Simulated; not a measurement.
Defect migration in TiO2 (Pbcn): Ti vacancy, charge state -4. The step: one Ti atom jumps into the vacancy from a nearby Ti site; the atom moves 2.75 Å along (-0.01, 0.31, -0.44) of the unit cell; the moving atom starts with neighbours O at 1.83, O at 1.89, O at 1.91, O at 2.06, O at 2.09, O at 2.10 Å and ends with O at 1.83, O at 1.89, O at 1.91, O at 2.05, O at 2.09, O at 2.10 Å. DFT values are from the program (plane-wave PAW, 420 eV unless said) in a cell of 96 host sites, spin-restricted, static, with no finite-size correction. The charge state is imposed; whether it is stable for some Fermi level was not computed. Forms of the defect that were not tried may lie lower. For the PBE band: the saddle point's order was not checked.

```tsv
Level	Forward barrier (eV)	Cost of the band or of the saddle's single point
CHGNet universal potential (has no charge state), its own band	1.60	-
PBE, the Γ point alone, band relaxed	1.75	around 40 core-minutes (rough)
PBE, a 2×2×2 k-point mesh shifted by half a step, same geometries	1.78	roughly 6 core-minutes
r2SCAN at 500 eV, the Γ point alone, same geometries	?	around 120 core-seconds (rough)
```

Task: Fill in the missing entries.

Result: 
- r2SCAN at 500 eV, the Γ point alone, same geometries, Forward barrier (eV): 1.86

The program is a code for electronic structure.
